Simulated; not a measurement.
# Response to strain in CsPbBr3

Consider CsPbBr₃ in the cubic perovskite structure (space group Pm-3m, No. 221; a = 5.770 Å). Axes: x, y, z lie along the cube axes.

Strains are applied to the cell and any free atomic positions relax; under biaxial strain the out-of-plane vector relaxes too.

The values are results of LDA (plane waves to 420 eV, PAW, without spin-orbit coupling), not measurements.

Notes on the quantities. energy relative to the base: free energy F.

```tsv
biaxial strain, plane normal [111], relaxed out of plane (%)	energy relative to the base (meV/atom)
-2.5	2.8
-2	1.8
-1.5	1.0
-1	?
-0.5	0.1
0	0.0
```

**Question.** Fit ΔE = Aε² + Bε³ (ε in %) to the rows shown and predict the withheld row.

**Answer.** Least squares on the printed values gives A = 0.444 and B = -0.0016 meV/atom (largest residual 0.0 meV/atom); this predicts 0.4 meV/atom, and the run gives 0.4 meV/atom, in agreement.

No phonon test of stability was made. Many cubic perovskites are stable only at high temperature; tilts and polar distortions were not tested. This is not the structure that CsPbBr3 has at room temperature and ambient pressure.

The program is a first-principles code.
